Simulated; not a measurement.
Consider this model of amorphous Si$_{20}$B$_{10}$N$_{30}$. The frame is taken from the quench, at a set temperature of 300 K (mean kinetic temperature of the stretch 430 K), run with the CHGNet potential and a short-range wall. N atoms were pushed apart under 1.9 Å during the dynamics, to hinder bonds among them. The volume is set by the preparation, not predicted. It is a model cell: composition and starting density were chosen by hand, and all elements were melted together. Formal charges leave 20 electrons over. Levels lie close to the Fermi energy in this frame, and no moments were tried. The stretch lasted under a few ps.

```
BN3Si2
1.0
    9.10240     0.00000     0.00000
    0.00000     9.10240     0.00000
    0.00000     0.00000     9.10240
Si B N
20 10 30
Direct
  0.63331   0.54958   0.03092
  0.29969   0.03892   0.15261
  0.07852   0.24888   0.21251
  0.73042   0.28812   0.63418
  0.46266   0.86871   0.40642
  0.98731   0.98347   0.69814
  0.01356   0.63972   0.67483
  0.15231   0.82978   0.92432
  0.35243   0.47800   0.65592
  0.56588   0.12437   0.14328
  0.97152   0.31222   0.43347
  0.61411   0.67462   0.59103
  0.23120   0.09932   0.46567
  0.17022   0.50753   0.27545
  0.82375   0.57946   0.34764
  0.42249   0.79792   0.12788
  0.05991   0.30118   0.70105
  0.55591   0.33562   0.89993
  0.48654   0.52196   0.35025
  0.27167   0.30527   0.96785
  0.42069   0.70748   0.82820
  0.66198   0.18559   0.36776
  0.40581   0.26677   0.42887
  0.02558   0.13236   0.94629
  0.70167   0.99931   0.58704
  0.94280   0.64016   0.05451
  0.81515   0.11974   0.11821
  0.24251   0.85128   0.64784
  0.08295   0.49042   0.48394
  0.72362   0.08195   0.84647
  0.38550   0.41706   0.48655
  0.66883   0.22674   0.80232
  0.30418   0.80863   0.79607
  0.95945   0.17308   0.08902
  0.69160   0.13570   0.52110
  0.37781   0.38584   0.82379
  0.50398   0.71164   0.97725
  0.17622   0.10427   0.28326
  0.25438   0.88029   0.07601
  0.08571   0.83105   0.63236
  0.09473   0.13915   0.60096
  0.03697   0.69708   0.95714
  0.82003   0.62284   0.14866
  0.03431   0.99004   0.89094
  0.70864   0.07110   0.00705
  0.10759   0.25498   0.88010
  0.32278   0.94216   0.52356
  0.65243   0.56944   0.44335
  0.61539   0.86815   0.51664
  0.96899   0.61285   0.48490
  0.43585   0.70744   0.30107
  0.47823   0.62760   0.69992
  0.73740   0.12193   0.25153
  0.89511   0.36282   0.65939
  0.78392   0.98222   0.72896
  0.18210   0.39277   0.13404
  0.37305   0.16607   0.04294
  0.46480   0.97573   0.23074
  0.52217   0.24963   0.32366
  0.15423   0.49438   0.64121
```

Calculation: PBE, scalar-relativistic without spin-orbit coupling (plane waves to 420 eV, PAW). Sampling: the zone centre alone; Fermi-Dirac width 0.02 eV; no spin polarisation. One k-point is coarse where levels lie close to the Fermi energy, as here: forces can move by some tenths of an eV/Å on a denser mesh.

### Question
What static pressure (without the ions' kinetic part) does the frame have on this sampling and cutoff?

### Answer
-1.17 GPa

### Question
Predict the force on each atom.

### Answer

```json
[
 {"atom": "Si1", "Fx": "-0.80", "Fy": "0.95", "Fz": "0.71"},
 {"atom": "Si2", "Fx": "-2.00", "Fy": "0.77", "Fz": "1.31"},
 {"atom": "Si3", "Fx": "-1.57", "Fy": "-0.17", "Fz": "1.02"},
 {"atom": "Si4", "Fx": "-0.97", "Fy": "0.30", "Fz": "0.13"},
 {"atom": "Si5", "Fx": "-0.39", "Fy": "1.27", "Fz": "0.24"},
 {"atom": "Si6", "Fx": "-0.08", "Fy": "-0.08", "Fz": "1.42"},
 {"atom": "Si7", "Fx": "-2.31", "Fy": "1.23", "Fz": "-0.94"},
 {"atom": "Si8", "Fx": "0.47", "Fy": "3.22", "Fz": "0.45"},
 {"atom": "Si9", "Fx": "-0.17", "Fy": "0.75", "Fz": "2.63"},
 {"atom": "Si10", "Fx": "0.66", "Fy": "1.91", "Fz": "-0.27"},
 {"atom": "Si11", "Fx": "-1.82", "Fy": "1.48", "Fz": "-1.71"},
 {"atom": "Si12", "Fx": "3.62", "Fy": "2.83", "Fz": "-0.21"},
 {"atom": "Si13", "Fx": "1.73", "Fy": "1.57", "Fz": "0.53"},
 {"atom": "Si14", "Fx": "0.67", "Fy": "0.95", "Fz": "0.42"},
 {"atom": "Si15", "Fx": "1.74", "Fy": "-2.58", "Fz": "0.80"},
 {"atom": "Si16", "Fx": "-0.40", "Fy": "-0.82", "Fz": "0.19"},
 {"atom": "Si17", "Fx": "1.44", "Fy": "0.60", "Fz": "1.31"},
 {"atom": "Si18", "Fx": "0.31", "Fy": "1.31", "Fz": "1.29"},
 {"atom": "Si19", "Fx": "0.90", "Fy": "0.12", "Fz": "-2.54"},
 {"atom": "Si20", "Fx": "-1.48", "Fy": "0.93", "Fz": "-0.34"},
 {"atom": "B21", "Fx": "1.99", "Fy": "1.63", "Fz": "1.59"},
 {"atom": "B22", "Fx": "-0.21", "Fy": "-0.55", "Fz": "1.19"},
 {"atom": "B23", "Fx": "-1.31", "Fy": "-0.54", "Fz": "0.72"},
 {"atom": "B24", "Fx": "0.71", "Fy": "1.44", "Fz": "1.80"},
 {"atom": "B25", "Fx": "-1.36", "Fy": "-2.58", "Fz": "-0.21"},
 {"atom": "B26", "Fx": "-0.27", "Fy": "1.44", "Fz": "0.46"},
 {"atom": "B27", "Fx": "-0.13", "Fy": "-0.47", "Fz": "0.00"},
 {"atom": "B28", "Fx": "1.30", "Fy": "1.12", "Fz": "-0.65"},
 {"atom": "B29", "Fx": "-0.82", "Fy": "1.15", "Fz": "-0.25"},
 {"atom": "B30", "Fx": "-0.51", "Fy": "0.72", "Fz": "0.82"},
 {"atom": "N31", "Fx": "1.74", "Fy": "-0.26", "Fz": "-1.62"},
 {"atom": "N32", "Fx": "0.21", "Fy": "-1.49", "Fz": "-1.17"},
 {"atom": "N33", "Fx": "-2.06", "Fy": "-0.27", "Fz": "-0.96"},
 {"atom": "N34", "Fx": "0.03", "Fy": "-0.74", "Fz": "-1.50"},
 {"atom": "N35", "Fx": "0.42", "Fy": "2.14", "Fz": "-0.84"},
 {"atom": "N36", "Fx": "0.21", "Fy": "-0.78", "Fz": "0.99"},
 {"atom": "N37", "Fx": "-0.74", "Fy": "-0.98", "Fz": "-0.43"},
 {"atom": "N38", "Fx": "1.17", "Fy": "-1.40", "Fz": "-0.47"},
 {"atom": "N39", "Fx": "0.33", "Fy": "-2.29", "Fz": "-0.09"},
 {"atom": "N40", "Fx": "-0.80", "Fy": "-0.06", "Fz": "1.12"},
 {"atom": "N41", "Fx": "-0.90", "Fy": "-0.95", "Fz": "-0.38"},
 {"atom": "N42", "Fx": "-1.41", "Fy": "-2.90", "Fz": "0.84"},
 {"atom": "N43", "Fx": "0.00", "Fy": "-0.61", "Fz": "0.07"},
 {"atom": "N44", "Fx": "0.63", "Fy": "-1.86", "Fz": "-2.25"},
 {"atom": "N45", "Fx": "-0.46", "Fy": "-1.05", "Fz": "-0.51"},
 {"atom": "N46", "Fx": "0.65", "Fy": "1.05", "Fz": "-1.19"},
 {"atom": "N47", "Fx": "-0.59", "Fy": "-2.21", "Fz": "0.35"},
 {"atom": "N48", "Fx": "0.56", "Fy": "-0.27", "Fz": "-1.10"},
 {"atom": "N49", "Fx": "1.42", "Fy": "-0.55", "Fz": "1.63"},
 {"atom": "N50", "Fx": "-0.18", "Fy": "-0.38", "Fz": "-0.57"},
 {"atom": "N51", "Fx": "-0.33", "Fy": "1.16", "Fz": "0.29"},
 {"atom": "N52", "Fx": "-2.60", "Fy": "-1.39", "Fz": "-0.04"},
 {"atom": "N53", "Fx": "-0.38", "Fy": "0.25", "Fz": "-0.34"},
 {"atom": "N54", "Fx": "-0.36", "Fy": "-0.37", "Fz": "-0.03"},
 {"atom": "N55", "Fx": "1.61", "Fy": "0.27", "Fz": "-0.98"},
 {"atom": "N56", "Fx": "1.14", "Fy": "-1.97", "Fz": "-2.52"},
 {"atom": "N57", "Fx": "0.76", "Fy": "0.08", "Fz": "-0.24"},
 {"atom": "N58", "Fx": "0.44", "Fy": "-1.87", "Fz": "-0.14"},
 {"atom": "N59", "Fx": "-0.03", "Fy": "-0.02", "Fz": "-0.38"},
 {"atom": "N60", "Fx": "0.58", "Fy": "-0.18", "Fz": "0.55"}
]
```
(forces in eV/Å)
